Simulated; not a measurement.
Terminations of the (210) face of zinc-blende InP against the chemical potential of P. Δμ(P) runs from -0.49 eV (In-rich) to 0 (P-rich), a span set by the bulk's formation energy; reservoirs: tetragonal indium, black phosphorus. Values are surface energies in J/m², without vibrational terms. Labels give the top and bottom planes; other terminations than these are not in the comparison.

Method: PBE (plane waves to 420 eV, PAW).

```tsv
Δμ(P) (eV)	P / P (excess 1 P)	In / In (excess 1 In)
-0.49	1.01	0.79
-0.39	0.99	0.81
-0.29	0.97	0.83
-0.19	0.95	0.85
-0.10	0.93	0.87
0.00	0.91	0.89
```
